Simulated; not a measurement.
Mg in the hcp (Mg type) structure (space group P6_3/mmc, No. 194)

Space group P6₃/mmc (No. 194); a = b = 3.167 Å, c = 5.189 Å, α = β = 90.00°, γ = 120.00°

| atom | site | symmetry | x | y | z |
|---|---|---|---|---|---|
| Mg | 2d | -6m2 | 0.6667 | 0.3333 | 0.2500 |

The values are results of an electronic-structure code, PBEsol, PAW, cutoff 420 eV, spin-orbit coupling left out, not measurements. Γ-centred 17×17×9 mesh, Fermi–Dirac width 0.05 eV. The cell's shape is not converged with the k-mesh: on a 12×12×7 mesh it relaxed to a = 3.191 Å, c = 5.102 Å, at nearly the same volume. So c/a should not be read closely, nor the side of the ideal ratio on which it falls.

```yaml
volume_per_atom: 22.53 Å³
density: 1.79 g/cm³
band_gap: zero
total_energy: -1912.052 eV/atom (σ→0; compares only within this code and set-up)
```

Whether these cells are dynamically stable was not tested.
